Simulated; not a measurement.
```xyz
8
Lattice="3.6935 0.0000 0.0000 -1.8468 3.2507 0.0000 0.0000 0.0000 16.1179" Properties=species:S:1:pos:R:3 pbc="T T T"
Ga     0.0000     2.1601     2.8150
Ga     1.8468     1.0906    10.8740
Ga     1.8468     1.0906    13.3029
Ga     0.0000     2.1601     5.2439
Se     0.0000     2.1848     9.7031
Se     1.8468     1.0659     1.6441
Se     1.8468     1.0659     6.4148
Se     0.0000     2.1848    14.4738
```

No spin polarisation.

Computed with r2SCAN+rVV10, PAW, 500 eV (spin-orbit coupling left out). Settings: 10×10×2 k-points, 0.05 eV Fermi–Dirac smearing.

Predict the hole mass, gap character, pressure and valence-band top at Γ.

The hole mass comes out as 2.0 mₑ along x, 1.7 mₑ along y, 0.12 mₑ along z (at Γ). The gap character is indirect, Γ → S. The pressure (mean of the normal stresses, compression positive) is 0.79 GPa and the valence-band top at Γ (three highest levels, from the VBM) comes out as 0.00, -1.10, -1.21 eV.

The cells carry an imposed strain or load. Masses are band curvatures over ±0.01 Å⁻¹ around the edge. Whether these cells are dynamically stable was not tested. The cell was made from GaSe in the beta-GaS type structure (space group P6_3/mmc, No. 194; layered, stacked along the Cartesian z axis) by this change: uniaxial strain ε_xx = −1.60 %.
